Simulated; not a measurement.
Starting structure for F on the 1x1 (110) surface of 3C silicon carbide (cut with top plane C + Si), one in a 2x2 cell, started at the site 'over C at depth 1.5 Å'.

Host crystal: 3C silicon carbide, with a band gap (PBE, scalar-relativistic without spin-orbit coupling).

```
CELL_PARAMETERS angstrom
      6.19426     0.00000     0.00000
      0.00000     8.76000     0.00000
      0.00000     0.00000    27.00000
ATOMIC_POSITIONS crystal
  C  0.00000 0.36841 0.35704
  C  0.00000 0.86841 0.35704
  C  0.50000 0.36841 0.35704
  C  0.50000 0.86841 0.35704
  Si 0.25000 0.27125 0.36602
  Si 0.25000 0.77125 0.36602
  Si 0.75000 0.27125 0.36602
  Si 0.75000 0.77125 0.36602
  C  0.25000 0.11854 0.41341
  C  0.25000 0.61854 0.41341
  C  0.75000 0.11854 0.41341
  C  0.75000 0.61854 0.41341
  Si 0.00000 0.99658 0.41191
  Si 0.00000 0.49658 0.41191
  Si 0.50000 0.99658 0.41191
  Si 0.50000 0.49658 0.41191
  C  0.00000 0.37268 0.47117
  C  0.00000 0.87268 0.47117
  C  0.50000 0.37268 0.47117
  C  0.50000 0.87268 0.47117
  Si 0.25000 0.24764 0.47189
  Si 0.25000 0.74764 0.47189
  Si 0.75000 0.24764 0.47189
  Si 0.75000 0.74764 0.47189
  C  0.25000 0.12267 0.52883
  C  0.25000 0.62267 0.52883
  C  0.75000 0.12267 0.52883
  C  0.75000 0.62267 0.52883
  Si 0.00000 0.99762 0.52811
  Si 0.00000 0.49762 0.52811
  Si 0.50000 0.99762 0.52811
  Si 0.50000 0.49762 0.52811
  C  0.00000 0.36850 0.58659
  C  0.00000 0.86850 0.58659
  C  0.50000 0.36850 0.58659
  C  0.50000 0.86850 0.58659
  Si 0.25000 0.24654 0.58809
  Si 0.25000 0.74654 0.58809
  Si 0.75000 0.24654 0.58809
  Si 0.75000 0.74654 0.58809
  C  0.25000 0.11836 0.64296
  C  0.25000 0.61836 0.64296
  C  0.75000 0.11836 0.64296
  C  0.75000 0.61836 0.64296
  Si 0.00000 0.02120 0.63398
  Si 0.00000 0.52120 0.63398
  Si 0.50000 0.02120 0.63398
  Si 0.50000 0.52120 0.63398
  F  0.00000 0.36850 0.67407
```

Method: PBE (plane waves to 420 eV, PAW).

Set-up: 49 atoms, 7.7 Å thick at the start under the adsorbate (thin: gaps and levels are the slab's own); mesh 3x3x1; 0.01 eV smearing; dipole correction on; 24 atoms held, the rest relaxed; held to the start's symmetry, so lower structures may exist; spin-polarised, no spin-orbit, no U, no dispersion correction. Held atoms (counted from 1): 1, 2, 3, 4, 5, 6, 7, 8, 9, 10, 11, 12, 13, 14, 15, 16, 17, 18, 19, 20, 21, 22, 23, 24.

Problem. Which atoms move most when this structure relaxes, how far, and what energy is gained?

Solution. the energy falls by 1.36 eV. The run ends with a moment of 1.0 μB a cell. At the end it is bonded to Si. In PBE it is, or lies within 0.03 eV of, the lowest of the starts that converged. Moves over a fifth of the largest (Å, atoms counted from 1):

```csv
atom,Δx,Δy,Δz
F49,0.00,0.33,0.58
Si46,0.00,-0.16,0.30
```

Path of the relaxation:

```json
[
 {"step": "1", "E − E_final (eV)": "1.357"},
 {"step": "2", "E − E_final (eV)": "0.506"},
 {"step": "3", "E − E_final (eV)": "0.106"},
 {"step": "4", "E − E_final (eV)": "0.026"},
 {"step": "5", "E − E_final (eV)": "0.001"},
 {"step": "6", "E − E_final (eV)": "0.000"}
]
```
